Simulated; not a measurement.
# InAs: response to strain

The parent structure is InAs in the zinc blende structure (space group F-43m, No. 216).

```yaml
crystal:
  lattice:
    - [0.00000, 3.09316, 3.09316]
    - [3.09316, 0.00000, 3.09316]
    - [3.09316, 3.09316, 0.00000]
  atoms:
    - { symbol: As, position: [0.75000, 0.75000, 0.75000] }
    - { symbol: In, position: [0.00000, 0.00000, 0.00000] }
```

Cartesian axes are those of the cell as printed.

Strains are applied to the cell and any free atomic positions relax; under stress the whole cell relaxes.

The values are results of PBE/PAW, no spin-orbit coupling, not measurements.

Notes on the quantities. energy relative to the base: free energy F.

```csv
case,pressure,energy relative to the base,shortest interatomic distance
base,0.0 GPa,0 meV/atom,2.679 Å
isotropic strain −1.49 %,2.4 GPa,+9.6 meV/atom,2.639 Å
isotropic strain +1.87 %,-2.4 GPa,___,2.729 Å
uniaxial strain ε_zz = +5.50 %,___,+19 meV/atom,2.729 Å
"uniaxial stress, 0.5 GPa tension along z",–,+0.5 meV/atom,2.682 Å
```

What belongs in the blanks?


- isotropic strain +1.87 %, energy relative to the base: +13 meV/atom
- uniaxial strain ε_zz = +5.50 %, pressure: -2.3 GPa

The mesh was chosen for an insulator and is coarse for the gapless case. Stability under load was not tested beyond the relaxation. The final runs are not spin-polarised.
